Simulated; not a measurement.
Structure of amorphous Ti$_{20}$O$_{43}$B$_{2}$ (periodic cell):

```
Ti20B2O43
1.0
    9.01253     0.02287     0.21389
    0.02287     9.40959     0.27535
    0.21389     0.27535     9.42754
Ti O B
20 43 2
Cartesian
  7.60362   4.91843   7.80863
  7.54998   5.58326   2.03119
  1.64300   6.07217   8.76751
  8.74463   2.38230   0.85778
  4.68834   6.48607   2.56916
  8.04715   9.33161   5.91880
  5.39914   9.37580   4.03707
  5.45757   2.49220   6.04912
  4.64412   6.52388   8.20507
  2.83357   1.96722   1.43302
  7.78528   2.59445   3.84628
  1.23379   6.86573   2.40441
  5.13494   0.76965   9.15582
  6.03398   5.35956   5.12211
  3.16584   6.82921   5.47714
  2.64971   8.93358   8.47008
  2.55643   0.81772   4.95721
  8.34318   8.87339   9.46686
  5.32160   3.16788   2.26256
  0.36346   5.38721   4.96883
  3.65260   8.48027   4.90322
  8.04321   3.57672   8.97237
  8.86649   1.44413   2.75819
  2.97609   6.64485   1.93088
  5.56083   5.02224   1.65840
  6.11301   1.45673   2.91726
  4.00163   3.58323   6.24617
  7.29592   1.58787   5.47281
  4.93897   6.34593   6.37410
  2.17011   2.56683   5.15106
  4.20570   5.77673   4.18224
  2.20126   0.87852   2.86346
  2.72395   7.22028   7.30378
  9.19546   1.05351   9.49298
  5.38086   1.44842   7.53421
  0.65019   9.53229   4.72505
  4.44801   1.30843   4.89980
  6.49881   3.99666   6.62492
  0.62584   5.53544   0.96033
  3.41634   5.40666   8.91880
  6.55869   6.20974   3.54615
  4.50074   8.33173   8.78471
  7.59018   7.08831   1.10012
  3.59960   3.20263   2.66471
  8.86340   3.66159   4.78711
  6.73740   8.53795   4.96267
  1.25237   7.98017   9.19751
  7.61410   3.52835   2.13628
  0.40130   5.52358   7.58671
  8.14778   8.77177   7.63162
  5.04814   8.31454   2.59461
  0.63450   8.56475   2.46305
  2.21588   0.44974   6.73126
  7.76888   5.95685   5.91016
  8.91334   5.73009   3.39486
  6.55175   9.39575   0.51601
  1.47628   2.89308   0.70037
  6.38908   6.00562   8.57831
  1.58626   6.84294   4.38434
  6.00244   3.62260   4.21158
  2.11845   4.87901   5.73271
  4.72036   2.12288   0.75845
  2.93303   0.50748   0.10394
  2.75108   3.67213   5.69892
  0.78840   0.35181   2.94669
```

Methods: PBE, scalar-relativistic without spin-orbit coupling; r2SCAN, scalar-relativistic without spin-orbit coupling; HSE06, scalar-relativistic without spin-orbit coupling. Neutral PBE cell, which sets geometry, pressure and energy: sampling: a 2×2×2 Γ-centred mesh; Fermi-Dirac width 0.02 eV; no spin polarisation. Exact exchange is cut at the faces of this 9 Å cell, which leaves hybrid gaps a finite-size error.

Preparation: random packing, a CHGNet melt and quench, and a DFT relaxation. O atoms were pushed apart under 1.9 Å during the dynamics, to hinder bonds among them. The hot cell started wider than the set density and was brought back towards it in steps. It is the lowest in DFT energy of 2 quenches. It is a model cell: composition and starting density were chosen by hand, and all elements were melted together. No dispersion term was used. Its density started from a set value of 3.47 and ended at 3.47 g/cm³. The quench (nominally 300 K/ps over its main leg) was far faster than any real one, so the model tends to hold more defects than a real film. One small periodic cell is one sample of the glass; other quenches scatter about these values. The volume was held where the preparation left it and the shape relaxed.

### Question
Give the pressure, the energy against reference phases and the spacing of the highest filled and lowest empty levels.

### Answer

```json
{
  "Pressure on a 2×2×2 Γ-centred mesh": "2.64 GPa",
  "Largest force and stress component on that mesh (the relaxation ran on the zone centre alone)": "0.11 eV/Å and 2.7 GPa",
  "Energy relative to anatase TiO2 + B2O3 (P3_121) (lowest mix at this level among the phases computed, not always the ambient ones)": "0.126 eV/atom",
  "Level gap on a 2×2×2 Γ-centred mesh (PBE)": "2.69 eV",
  "Level gap at the zone centre (PBE)": "2.78 eV",
  "Level gap at the zone centre (r2SCAN)": "3.12 eV",
  "Level gap at the zone centre (HSE06)": "4.31 eV",
  "Distance between the nearest levels spread over more than a fifth of the atoms or a third of the atoms of their main element (six at least) (PBE, zone centre)": "2.82 eV"
}
```

### Question
At PBE and the zone centre, how localised are the states just below and above the Fermi level (participation number: the atoms over which a state spreads)?

### Answer
The highest filled state is spread over 11.5 atoms' worth, largest on O39, with weights by element (charge in smoothed Voronoi cells) O 0.91, Ti 0.09, B 0.00. The lowest empty state is spread over 12.9 atoms' worth, largest on Ti11, with weights by element (charge in smoothed Voronoi cells) Ti 0.80, O 0.20, B 0.00.

At PBE the highest filled state falls only a little short of the spread asked of extended levels above, so it is at most a weakly localised band-tail state.

Neighbours within Ti-Ti 3.12 Å, Ti-O 2.42 Å, Ti-B 2.49 Å, O-O 1.58 Å, O-B 1.80 Å, B-B 1.97 Å count as bonded. Two cations that share two anions don't count as bonded, nor two that share one unless they lie closer than Ti-Ti 3.04 Å, Ti-B 2.42 Å, B-B 1.80 Å.

Added carriers, by PBE, scalar-relativistic without spin-orbit coupling run with an electronic-structure code on the zone centre alone. Charged cells keep the cell fixed and stand in a uniform background, with no image correction, at a width of 0.01 eV; where the count is odd the moment is locked at 1 μB, unless the neutral cell bore moments. Each starts from the undistorted neutral geometry alone. PBE's self-interaction favours spread-out carriers, so it can miss traps that a hybrid finds.

### Question
What happens at PBE when the cell takes an extra electron and the atoms relax?

### Answer
Relaxation lowers the charged cell by 0.06 eV. The largest moves are O48 0.05 Å, O43 0.04 Å, O56 0.04 Å, O45 0.04 Å. The level that holds the added charge spreads over 13.5 atoms' worth, most on Ti11 (weight 0.16): a spread-out carrier, much like the lowest empty state of the neutral cell, and no trap. No bond crosses its cut-off with a change of over 0.15 Å (metal-metal contacts aside). Made neutral again at that geometry, the cell lies +0.09 eV from the neutral start.

### Question
What happens at PBE when the cell takes a hole and the atoms relax?

### Answer
Relaxation lowers the charged cell by 0.30 eV. The largest moves are O43 0.24 Å, O56 0.21 Å, O39 0.15 Å, Ti3 0.13 Å. The level that was emptied spreads over 3.7 atoms' worth, most on O39 (weight 0.38): a localised (trapped) carrier, which neighbours of that atom can share. No bond crosses its cut-off with a change of over 0.15 Å (metal-metal contacts aside). Made neutral again at that geometry, the cell lies +0.86 eV from the neutral start.
